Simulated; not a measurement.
Start from ZnS in the wurtzite structure (space group P6_3mc, No. 186; a = 3.845 Å, c = 6.305 Å). Axes: x lies along a and z along c of the hexagonal cell.

All numbers come from an electronic-structure code, PBE, PAW, cutoff 420 eV, no spin-orbit coupling.

For the base:

| Property | Result |
|---|---|
| Band gap | 2.08 eV |

It is then changed as follows: the cell is stretched by 2.40 % along x with no lateral relaxation; the atoms relax in the strained cell.

Task: What happens to the energy relative to the base?

Result: The energy increases by 4.1 meV/atom.

Task: What does the calculation give for the hole mass after the change?

Result: The hole mass amounts to 0.17 mₑ along y, 1.7 mₑ across (at Γ).

Task: What does the calculation give for the stress after the change?

Result: The stress (xx, yy, zz, yz, xz, xy; compression positive) comes out as (-2.63, -1.15, -0.86, 0.00, 0.00, 0.00) GPa.

Task: What happens to the band gap?

Result: The band gap falls by 0.125 eV, from 2.08 eV to 1.95 eV.

Effective masses come from finite differences of ±0.01 Å⁻¹. No phonon test of stability was made.
